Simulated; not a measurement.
Si (diamond structure), Σ27 (115) [1-10] symmetric tilt. One Al atom replaces one Si atom in a bicrystal of 88 atoms (one solute to 78 Å² of one boundary, a high coverage); atoms relaxed, cell held. Energies count from the site farthest from both boundaries, which lies only 5.5 Å away; negative means that the solute is drawn to the site. The cell is neutral, and spin is allowed where the electrons are odd. k-points: Γ-centred 1×6×1 mesh; occupations: Fermi-Dirac, 0.050 eV; spin-polarised, moments started parallel. Scalar-relativistic, no spin-orbit coupling.

Sites tried, by distance from the nearest boundary plane (Å): 0.63, 0.63, 1.08, 2.08.

Question: Does Al segregate by PBE, and with what energy at each site?

Answer: 0.63 Å: 0.30 eV; 0.63 Å: 0.30 eV; 1.08 Å: -0.35 eV; 2.08 Å: -0.02 eV. The most favoured site tried binds it by 0.35 eV.
